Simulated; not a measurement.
## Computed paths: interstitial Mg in rock-salt MgO, charge state +2

Defect migration in rock-salt MgO: interstitial Mg, charge state +2. All values below come from PBE, PAW (plane waves to 420 eV).

64-site cell at the relaxed PBE lattice, the Γ point alone, smearing 0.01 eV, spin-restricted, no finite-size correction. Static, classical nuclei. The charge state is imposed; whether it is stable for some Fermi level was not computed. Sites that were not tried may lie lower.

Barriers: single points on a 2×2×2 k-point mesh shifted by half a step at the bands' geometries.

```csv
Route,Start site over the lowest site run (eV),Hop (Å),Forward barrier (eV),Backward barrier (eV),Neighbours at the start,Neighbours at the saddle,Saddle order,"Forward, on the band's own sampling (eV)"
"several atoms move together, Mg the farthest",0.00,1.74,1.16,1.16,"Mg at 2.30; 3 O at 1.94, 3 O at 2.43 Å","Mg at 2.11, Mg at 2.34; 2 O at 1.80, 2 O at 2.07 Å","not checked, on a symmetry element",1.14
"several atoms move together, Mg the farthest",0.00,2.12,1.18,1.18,4 Mg at 2.30; 4 O at 1.86 Å,"Mg at 2.19, Mg at 2.21; 2 O at 1.80, 2 O at 2.33 Å","not checked, on a symmetry element",1.16
```

Paths come from CI-NEB runs.  A band can be held on a symmetry element, so unchecked saddle points there may be too high.
